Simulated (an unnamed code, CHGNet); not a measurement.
# MoS2 (R3m, No. 160, 3 atoms in the cell; start mp-1434; a measured phase of this formula has another space group): equilibrium lattice constant a by level of theory

No measured value is used here.

```tsv
level (code)	value (Å)
CHGNet 0.3.0	3.194
LDA (unnamed code)	3.126
PBE (unnamed code)	3.185
r²SCAN+rVV10 (unnamed code)	3.175
```

The crystal itself was run without spin with LDA, PBE, r²SCAN+rVV10; a magnetic state was not tried in these runs. The value is the in-plane constant a of the hexagonal cell. PBE, and CHGNet 0.3.0 trained on it, lack the dispersion that holds the layers together, so their layers lie too far apart (CHGNet: c = 26.37 Å); the in-plane a hardly feels this. CHGNet 0.3.0: the cell moved over 20 % in volume from its start. CHGNet 0.3.0, PBE: the relaxation could not lower the start's symmetry, so the cell can be a saddle point above a distorted one. PBE: the run has no spin polarisation, so it can have missed a magnetic state. Cutoffs differ between the levels. The unnamed code's density-functional and Hartree–Fock values are scalar-relativistic unless marked +SOC, with PAW data made under PBE.

Machine-learned potentials (CHGNet 0.3.0) are trained on DFT data: a solid inside that data is no test of them.

A start named mp-… is a Materials Project structure, which need not be a measured phase.

The unnamed code is an electronic-structure program.
